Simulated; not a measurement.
Start of a relaxation of (Zr,Si)O2 alloy cell Zr7O16Si (polar orthorhombic (Pca2_1) start), prepared with a machine-learned potential:

```yaml
crystal:
  lattice:
    - [5.30082, 0.01285, -0.05040]
    - [0.02502, 10.12309, 0.26561]
    - [-0.04822, 0.13329, 5.15274]
  atoms:
    - { symbol: Zr, position: [0.53016, 0.35514, 0.23384] }
    - { symbol: Zr, position: [0.53006, 0.86953, 0.25756] }
    - { symbol: Si, position: [0.94832, 0.39908, 0.84074] }
    - { symbol: Zr, position: [0.96644, 0.86691, 0.76160] }
    - { symbol: Zr, position: [0.46592, 0.13632, 0.72204] }
    - { symbol: Zr, position: [0.47600, 0.62384, 0.78320] }
    - { symbol: Zr, position: [0.02611, 0.14103, 0.22997] }
    - { symbol: Zr, position: [0.03484, 0.63408, 0.28646] }
    - { symbol: O, position: [0.87999, 0.46621, 0.12775] }
    - { symbol: O, position: [0.86490, 0.96560, 0.11038] }
    - { symbol: O, position: [0.67441, 0.45494, 0.66013] }
    - { symbol: O, position: [0.62136, 0.95804, 0.61718] }
    - { symbol: O, position: [0.13208, 0.03024, 0.59907] }
    - { symbol: O, position: [0.13174, 0.51491, 0.67211] }
    - { symbol: O, position: [0.37108, 0.04536, 0.10082] }
    - { symbol: O, position: [0.37904, 0.53978, 0.16256] }
    - { symbol: O, position: [0.26938, 0.26034, 0.45342] }
    - { symbol: O, position: [0.27086, 0.75746, 0.52515] }
    - { symbol: O, position: [0.20268, 0.29297, 0.95018] }
    - { symbol: O, position: [0.23386, 0.76966, 0.02408] }
    - { symbol: O, position: [0.74667, 0.25234, 0.95133] }
    - { symbol: O, position: [0.73281, 0.72923, 0.02505] }
    - { symbol: O, position: [0.74104, 0.21021, 0.45301] }
    - { symbol: O, position: [0.77025, 0.72678, 0.52437] }
```

All values below come from PBE (plane waves to 420 eV, PAW). Scalar-relativistic, without spin–orbit coupling. Its k-point mesh 4×2×4, Fermi–Dirac width 0.01 eV.

Held fixed: nothing of the cell; free forces relaxed under 0.03 eV/Å.

Question: What does it relax into, and how much energy is released?

Answer: The energy falls by 0.294 eV, and the end has space group P1.

```yaml
crystal:
  lattice:
    - [5.31664, 0.12091, -0.05870]
    - [0.23094, 10.18544, 0.27203]
    - [-0.05407, 0.13736, 5.11665]
  atoms:
    - { symbol: Zr, position: [0.55746, 0.36030, 0.29012] }
    - { symbol: Zr, position: [0.51898, 0.87425, 0.26588] }
    - { symbol: Si, position: [0.98163, 0.41646, 0.81690] }
    - { symbol: Zr, position: [0.96814, 0.87552, 0.76717] }
    - { symbol: Zr, position: [0.45117, 0.13635, 0.73273] }
    - { symbol: Zr, position: [0.49917, 0.62993, 0.79875] }
    - { symbol: Zr, position: [0.00051, 0.14032, 0.22726] }
    - { symbol: Zr, position: [0.04768, 0.63691, 0.28820] }
    - { symbol: O, position: [0.89010, 0.47650, 0.10068] }
    - { symbol: O, position: [0.83913, 0.97243, 0.09843] }
    - { symbol: O, position: [0.71142, 0.45844, 0.63982] }
    - { symbol: O, position: [0.62245, 0.96302, 0.60697] }
    - { symbol: O, position: [0.13498, 0.02095, 0.57212] }
    - { symbol: O, position: [0.17514, 0.51456, 0.65392] }
    - { symbol: O, position: [0.32958, 0.03080, 0.07648] }
    - { symbol: O, position: [0.38123, 0.53322, 0.14606] }
    - { symbol: O, position: [0.27860, 0.25408, 0.42530] }
    - { symbol: O, position: [0.29716, 0.75223, 0.52343] }
    - { symbol: O, position: [0.13455, 0.27594, 0.90724] }
    - { symbol: O, position: [0.22772, 0.76535, 0.02366] }
    - { symbol: O, position: [0.66330, 0.23817, 0.01396] }
    - { symbol: O, position: [0.72734, 0.73434, 0.04409] }
    - { symbol: O, position: [0.76191, 0.21136, 0.50759] }
    - { symbol: O, position: [0.80068, 0.72856, 0.54524] }
```
